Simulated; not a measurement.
A structure of (Li,Na)NbO3 alloy cell LiNaNb2O6 (LiNbO3 type start) off equilibrium:

```
CELL_PARAMETERS angstrom
      2.71228    -4.69780     0.00000
      2.71228     1.56593     4.72953
     -5.42455    -3.13187     4.72953
ATOMIC_POSITIONS crystal
  Na 0.00000 0.47525 0.73762
  Na 0.50000 0.97525 0.23762
  Li 0.00000 0.42065 0.21032
  Li 0.50000 0.92065 0.71033
  Nb 0.00000 0.99699 0.99850
  Nb 0.50000 0.49699 0.49850
  Nb 0.00000 0.00409 0.50204
  Nb 0.50000 0.50409 0.00204
  O  0.70069 0.23361 0.57107
  O  0.20069 0.73361 0.07107
  O  0.19538 0.33753 0.46715
  O  0.69538 0.83753 0.96715
  O  0.10392 0.03822 0.76646
  O  0.60392 0.53823 0.26646
  O  0.77958 0.75119 0.56144
  O  0.27958 0.25119 0.06144
  O  0.29605 0.82683 0.48581
  O  0.79605 0.32683 0.98581
  O  0.92437 0.04725 0.26539
  O  0.42436 0.54725 0.76539
```

Computed with PBE (plane waves to 420 eV, PAW). Spin–orbit coupling is left out; the runs are not spin-polarised. Its k-point mesh 4×4×3, Fermi–Dirac width 0.01 eV.

What forces act on the atoms (eV/Å, in the order given), and what is the pressure?


```json
[
 {"atom": "Na1", "Fx": "0.000", "Fy": "0.000", "Fz": "-0.046"},
 {"atom": "Na2", "Fx": "0.000", "Fy": "0.000", "Fz": "-0.046"},
 {"atom": "Li3", "Fx": "0.000", "Fy": "0.000", "Fz": "0.014"},
 {"atom": "Li4", "Fx": "0.000", "Fy": "0.000", "Fz": "0.014"},
 {"atom": "Nb5", "Fx": "0.000", "Fy": "-0.001", "Fz": "-0.431"},
 {"atom": "Nb6", "Fx": "0.000", "Fy": "-0.001", "Fz": "-0.431"},
 {"atom": "Nb7", "Fx": "0.000", "Fy": "-0.001", "Fz": "-0.236"},
 {"atom": "Nb8", "Fx": "0.000", "Fy": "-0.001", "Fz": "-0.236"},
 {"atom": "O9", "Fx": "0.218", "Fy": "0.355", "Fz": "0.109"},
 {"atom": "O10", "Fx": "0.218", "Fy": "0.355", "Fz": "0.109"},
 {"atom": "O11", "Fx": "0.198", "Fy": "-0.366", "Fz": "0.109"},
 {"atom": "O12", "Fx": "0.198", "Fy": "-0.366", "Fz": "0.109"},
 {"atom": "O13", "Fx": "-0.416", "Fy": "0.012", "Fz": "0.109"},
 {"atom": "O14", "Fx": "-0.416", "Fy": "0.012", "Fz": "0.109"},
 {"atom": "O15", "Fx": "0.362", "Fy": "-0.106", "Fz": "0.124"},
 {"atom": "O16", "Fx": "0.362", "Fy": "-0.106", "Fz": "0.124"},
 {"atom": "O17", "Fx": "-0.089", "Fy": "0.367", "Fz": "0.124"},
 {"atom": "O18", "Fx": "-0.089", "Fy": "0.367", "Fz": "0.124"},
 {"atom": "O19", "Fx": "-0.273", "Fy": "-0.260", "Fz": "0.124"},
 {"atom": "O20", "Fx": "-0.273", "Fy": "-0.260", "Fz": "0.124"}
]
```

Pressure: -4.44 GPa.
